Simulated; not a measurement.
Start of a relaxation of (Pb,Sn)Se alloy cell PbSnSe2 (rock salt start), prepared with a machine-learned potential:

```
CELL_PARAMETERS angstrom
     -0.00019     6.13488     6.13483
      6.13464     0.00000     6.13464
      6.13483     6.13488    -0.00019
ATOMIC_POSITIONS crystal
  Sn 0.00000 0.00000 0.00000
  Sn 0.00000 0.00000 0.50000
  Pb 0.00000 0.50000 0.00000
  Pb 0.00000 0.50000 0.50000
  Pb 0.50000 0.00000 0.00000
  Sn 0.50000 0.00000 0.50000
  Sn 0.50000 0.50000 0.00000
  Pb 0.50000 0.50000 0.50000
  Se 0.25073 0.24927 0.25073
  Se 0.25000 0.24850 0.75000
  Se 0.24927 0.75073 0.24927
  Se 0.25000 0.75149 0.75000
  Se 0.75000 0.24852 0.25000
  Se 0.75073 0.24927 0.75073
  Se 0.75000 0.75150 0.25000
  Se 0.74927 0.75073 0.74927
```

Computed with PBE (plane waves to 420 eV, PAW). Scalar-relativistic, without spin–orbit coupling. Its k-point mesh 4×4×4, Fermi–Dirac width 0.01 eV.

Held fixed: nothing of the cell; free forces relaxed under 0.03 eV/Å.

Problem. What does it relax into, and how much energy is released?

Solution. The energy falls by 0.019 eV, and the end has space group Imma, which the start had and the run cannot lower.

```
CELL_PARAMETERS angstrom
      0.00036     6.13938     6.13908
      6.13944     0.00000     6.13944
      6.13908     6.13938     0.00036
ATOMIC_POSITIONS crystal
  Sn 0.00000 0.00000 0.00000
  Sn 0.00000 0.00000 0.50000
  Pb 0.00000 0.50000 0.00000
  Pb 0.00000 0.50000 0.50000
  Pb 0.50000 0.00000 0.00000
  Sn 0.50000 0.00000 0.50000
  Sn 0.50000 0.50000 0.00000
  Pb 0.50000 0.50000 0.50000
  Se 0.25271 0.24729 0.25271
  Se 0.25000 0.24449 0.75000
  Se 0.24729 0.75271 0.24729
  Se 0.25000 0.75528 0.75000
  Se 0.75000 0.24472 0.25000
  Se 0.75271 0.24729 0.75271
  Se 0.75000 0.75551 0.25000
  Se 0.74729 0.75271 0.74729
```
